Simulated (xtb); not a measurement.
xtb 6.7.1, GFN2-xTB: Ti(hfac)3, charge 0, multiplicity 2, 43 atoms. The geometry is a generated start, not checked to be a minimum at this level.

| Quantity | Value |
|---|---|
| run flags | --grad |
| method | GFN2-xTB |
| --acc | 1 (default) |
| --etemp (K) | 300 (default) |
| basis functions | 169 |
| valence electrons | 229 |

Charge 0 and multiplicity 2 are set for this test and not shown to be the ground state. GFN-xTB has no spin term: --uhf 1 sets the occupations alone.

One run each on 1 thread. Values of broydamp tried: 0.02, 0.05, 0.1, 0.2, 0.4 (default), 0.6, 0.8, 1.

Question: How does the count of SCC iterations change with broydamp, and where is it least?

Answer: Fewest SCC iterations, within one of each other: 0.2 with 13, 0.4 (default) with 13, 0.6 with 13, 0.8 with 14. The count rises to 21 at 0.02. All converge to one solution.

| broydamp | SCC iterations | end |
|---|---|---|
| 0.02 | 21 | same solution |
| 0.05 | 18 | same solution |
| 0.1 | 15 | same solution |
| 0.2 | 13 | same solution |
| 0.4 (default) | 13 | same solution |
| 0.6 | 13 | same solution |
| 0.8 | 14 | same solution |
| 1 | 16 | same solution |
